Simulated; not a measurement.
**Effect of strain tensor (xx, yy, zz, yz, xz, xy) = (+0.66, −1.38, −0.33, −0.84, +0.12, −0.25) % on C**

Consider C in the diamond structure (space group Fd-3m, No. 227; a = 3.5603 Å). Axes: x, y, z lie along the cube axes.

The change: the symmetric strain tensor [0.0066 -0.0024 0.0011; -0.0024 -0.0138 -0.0083; 0.0011 -0.0083 -0.0033], atoms relaxed at fixed cell.

Computed with DFT with r2SCAN, PAW potentials and a 500 eV plane-wave cutoff, scalar-relativistic without spin-orbit coupling. Γ-centred 16×16×16 mesh, Fermi–Dirac width 0.05 eV.

| quantity | base | changed | shift |
|---|---|---|---|
| volume per atom | 5.64 Å³ | 5.58 Å³ | -0.06 Å³ |
| space group | Fd-3m (No. 227) | P-1 (No. 2) | – |
| shortest interatomic distance | 154.2 pm | 152.7 pm | -1.44 pm |
| energy relative to the base (free energy F) | 0 meV/atom | +7.9 meV/atom | +7.9 meV/atom |
| pressure (mean of the normal stresses, compression positive) | 0.00 GPa | 5.06 GPa | +5.053 GPa |
| band gap | 4.36 eV | 3.96 eV | -0.40 eV |
| gap character | – | indirect, Γ → k = (3/8, 0, 3/8) in the run's primitive reciprocal basis | – |
| smallest direct gap | 5.90 eV | 5.41 eV | -0.482 eV |
| electron mass | 1.8 mₑ along k, 0.28 mₑ across (off the special points) | 1.5 mₑ along k, 0.28 mₑ across (off the special points) | – |
| valence-band top at Γ (three highest levels, from the VBM) | 0.00, 0.00, 0.00 eV | 0.00, -0.17, -0.34 eV | – |
| valley order (the lowest conduction-band minima on the path, energy above the VBM, named in the base's zone) | a point along ⟨100⟩, about 1.3 Å⁻¹ from Γ 4.36 eV | a point along [010], about 1.3 Å⁻¹ from Γ 3.96 eV; a point along [001], about 1.3 Å⁻¹ from Γ 4.23 eV; a point along [100], about 1.3 Å⁻¹ from Γ 4.44 eV; Γ 5.41 eV | – |
| stress (xx, yy, zz, yz, xz, xy; compression positive) | – | (-5.32, 15.39, 5.09, 10.31, -1.31, 2.94) GPa | – |

Cost of the whole job for the changed cell (relaxation, final SCF and bands): around 80 core-seconds (rough).

Effective masses come from finite differences of ±0.01 Å⁻¹. Along k means along the line from Γ to the band edge. No phonon test of stability was made. Labels are those of the standard path for the cell's own space group.
